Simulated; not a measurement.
Band offset of GaAs/GaAs0.25P0.75 (001) on GaAs by the potential line-up, from a (001) superlattice of 6 double layers of GaAs and 6 of GaAs0.25P0.75 (both in the zinc blende type), in-plane lattice that of GaAs; the cell holds Ga48As30P18 (the alloy is one fixed pattern in a 16-atom cell, repeated, and so ordered). Offsets are the edge of GaAs0.25P0.75 less that of GaAs.

Levels used, each named beside its values: PBE (plane waves to 420 eV, PAW); HSE06 (plane waves to 420 eV, PAW). Geometries and values that name no level are of the first. No spin–orbit coupling; PBE gaps are too small against experiment. Its k-point mesh 4×4×1, Fermi–Dirac width 0.01 eV. HSE06 ran on meshes of its own (5×5×4, 2×2×3); its edges and gaps are taken over the mesh and over extra points off it, mostly where PBE has its edges.

```json
[
 {"quantity (eV)": "valence edge over the bulk's mean potential (HSE06)", "GaAs": "1.198", "GaAs0.25P0.75": "2.398"},
 {"quantity (eV)": "conduction edge over the same (HSE06)", "GaAs": "2.193", "GaAs0.25P0.75": "3.963"}
]
```

In the superlattice the mean electrostatic potential energy in GaAs0.25P0.75 lies -1.276 eV against that in GaAs (PBE).

Question: Work out the offsets.

Answer: Valence: 2.398 − (1.198) + (-1.276) = -0.08 eV. Conduction: 3.963 − (2.193) + (-1.276) = +0.49 eV.
